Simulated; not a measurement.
**CdSe: response to strain**

The parent structure is CdSe in the zinc blende structure (space group F-43m, No. 216).

```
CdSe
1.0
    0.00000     3.09814     3.09814
    3.09814     0.00000     3.09814
    3.09814     3.09814     0.00000
Se Cd
1 1
Direct
  0.75000   0.75000   0.75000
  0.00000   0.00000   0.00000
```

Cartesian axes are those of the cell as printed.

Strains are applied to the cell and any free atomic positions relax; under biaxial strain the out-of-plane vector relaxes too; under stress the whole cell relaxes.

Level of theory: DFT with PBE, PAW potentials and a 420 eV plane-wave cutoff, scalar-relativistic without spin-orbit coupling.

Notes on the quantities. energy relative to the base: free energy F.

```csv
case,band gap,space group,energy relative to the base,shortest interatomic distance
base,0.49 eV,F-43m (No. 216),0 meV/atom,5.070 bohr
"biaxial strain +3.89 %, plane normal [110], relaxed out of plane",0.21 eV,Imm2 (No. 44),+20 meV/atom,5.116 bohr
"biaxial strain −1.68 %, plane normal [111], relaxed out of plane",0.48 eV,R3m (No. 160),+4.2 meV/atom,5.032 bohr
"uniaxial stress, 8 GPa tension along z",zero,I-4m2 (No. 119),+129 meV/atom,5.227 bohr
```

A biaxial case was relaxed in a doubled cell and then solved in the primitive one. The mesh was chosen for an insulator and is coarse for the gapless case. Stability under load was not tested beyond the relaxation. All final runs are without spin polarisation. Under uniaxial stress, 8 GPa tension along z the cell changed shape so far that it is another structure. A zero or small gap of CdSe under biaxial strain +3.89 %, plane normal [110], relaxed out of plane and CdSe under uniaxial stress, 8 GPa tension along z can be the functional's error rather than a property of the material.
